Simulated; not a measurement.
The parent structure is BAs in the zinc blende structure (space group F-43m, No. 216; a = 4.732 Å). Axes: x, y, z lie along the cube axes.

Method: LDA, no spin-orbit coupling.

Strains are applied to the cell and any free atomic positions relax.

One change was made to it. Results:

```json
[
 {"quantity": "valence-band top at Γ (three highest levels, from the VBM)", "base": "0.00, 0.00, 0.00 eV", "after": "0.00, 0.00, -0.20 eV"},
 {"quantity": "energy relative to the base (free energy F)", "base": "0 meV/atom", "after": "+4.7 meV/atom"},
 {"quantity": "valley order (the lowest conduction-band minima on the path, energy above the VBM, named in the base's zone)", "base": "a point along ⟨100⟩, about 1.1 Å⁻¹ from Γ 1.11 eV", "after": "a point along [010], about 1.1 Å⁻¹ from Γ 0.98 eV; a point along [001], about 1.1 Å⁻¹ from Γ 1.23 eV"},
 {"quantity": "shortest interatomic distance", "base": "2.049 Å", "after": "2.063 Å"}
]
```

What was done to the base?
A) uniaxial strain ε_zz = +0.50 %
B) uniaxial strain ε_zz = +2.50 %
C) uniaxial strain ε_zz = +1.50 %
D) uniaxial strain ε_zz = +2.00 %

D, uniaxial strain ε_zz = +2.00 %. For comparison, the valley order in the other runs: uniaxial strain ε_zz = +1.50 % gives a point along [010], about 1.1 Å⁻¹ from Γ 1.01 eV; a point along [001], about 1.1 Å⁻¹ from Γ 1.20 eV; uniaxial strain ε_zz = +0.50 % gives a point along [010], about 1.1 Å⁻¹ from Γ 1.07 eV; a point along [001], about 1.1 Å⁻¹ from Γ 1.14 eV; uniaxial strain ε_zz = +2.50 % gives a point along [010], about 1.1 Å⁻¹ from Γ 0.94 eV; a point along [001], about 1.1 Å⁻¹ from Γ 1.26 eV.

The levels and masses belong to the bands next to the band gap. No phonon test of stability was made.
